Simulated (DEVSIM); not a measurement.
Device: TiN/SiO2/p-Si capacitor, at 300 K.

```csv
layer (left to right),material,thickness (nm),Na (cm⁻³)
1,SiO2,7.40,-
2,Si,5200,1.2e16
```

Metal gate on the left, work function 4.7 eV. Fixed charge at the semiconductor interface 0 cm⁻² (in units of +e); no interface traps.

This is a model device: material constants are rounded textbook-type values typed into the input, and sizes, dopings and lifetimes were drawn at random. Values at 300 K.

```tsv
parameter	SiO2	Si
gap (eV)	9	1.124
affinity (eV)	0.9	4.05
permittivity	3.9	11.7
Nc (cm⁻³)	-	2.86e19
Nv (cm⁻³)	-	3.1e19
```

DEVSIM, 1D Poisson equation in equilibrium, Boltzmann statistics, complete ionisation; no quantum confinement or tunnelling. Metal contacts follow the ideal Schottky-Mott rule: no Fermi-level pinning, no interface dipoles.

The SiO2 thickness was swept, all else fixed.

```
SiO2 thickness (μm)  minimum of the low-frequency capacitance (μF/cm²)  capacitance of the dielectric stack (μF/cm²)  threshold voltage (band bending 2φF) (V)
-------------------  -------------------------------------------------  --------------------------------------------  ----------------------------------------
0.003                                                           0.0404                                          1.15                                (withheld)
0.0041                                                          0.0398                                         0.842                                      0.51
0.0052                                                          0.0395                                         0.664                                      0.53
0.0063                                                          0.0394                                         0.548                                      0.55
0.0074                                                          0.0392                                         0.467                                      0.56
0.0089                                                          0.0381                                         0.388                                      0.59
```

Task: What belongs in the gaps?

Result: 
- 0.003, threshold voltage (band bending 2φF) (V): 0.50
